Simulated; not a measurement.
## Step by step: energy of the reaction between neutral defects in SiC (4H, P6₃mc)

We look at the energy of the reaction between neutral defects in SiC (4H, P6₃mc). Reaction: cell B + Si (diamond) → cell A. The sign is products less reactants.

A: a supercell of 72 sites of SiC (4H, P6₃mc) with H off the lattice sites (1 C at 1.12 Å); an odd number of electrons; spin state with PBE: no moments.

B: a supercell of 72 sites of SiC (4H, P6₃mc) with one empty Si site amid 4 C; H off the lattice sites (1 C at 1.11 Å); the closest two of these centres are 0.9 Å apart; an odd number of electrons; spin state with PBE: net moment 1.0 μB a cell.

Method: PAW, neutral cells at 0 K with nuclei at rest, on structures from PBE. The program runs with its PAW set soft_1. Other levels take these structures. The lattices are those relaxed with PBE, so at other levels the solids can be strained, which adds to the spread. Larger cells are relaxed from a start prepared with the learned potential CHGNet, on a coarser mesh till forces fall under 0.03 eV/Å, which some starts already meet. A dispersion term (D3(BJ), or D4 for r2SCAN) was computed beside these levels and is taken off wherever the name lacks it. Space groups of crystals are read within 0.01 Å. No search over spin orders was made beyond those shown. Cell A has symmetry Cm within 0.02 Å and got no random move, so less symmetric positions, which may lie lower, weren't tried. Cell B has symmetry Cm within 0.02 Å and got no random move, so less symmetric positions, which may lie lower, weren't tried.

Total energies of the cells in eV, at zero smearing width. They compare only within one column; the weights balance every element.

```json
[
 {"cell": "A: SiC:H_i", "atoms": "73", "weight": "+1", "r2SCAN": "-32100.10699", "r2SCAN+D4": "-32108.91229"},
 {"cell": "B: SiC:H_i + V_Si", "atoms": "72", "weight": "−1", "r2SCAN": "-31458.58285", "r2SCAN+D4": "-31467.14310"},
 {"cell": "Si (diamond)", "atoms": "2", "weight": "−1/2", "r2SCAN": "-1278.12992", "r2SCAN+D4": "-1278.36392"}
]
```

r2SCAN: (-32100.10699) − (-31458.58285) − 1/2 × (-1278.12992) = -2.459 eV.

r2SCAN+D4: (-32108.91229) − (-31467.14310) − 1/2 × (-1278.36392) = -2.587 eV.

What follows from the r2SCAN value: Per mole of the reaction as written, -2.459 eV × 96.485 = -237.3 kJ.
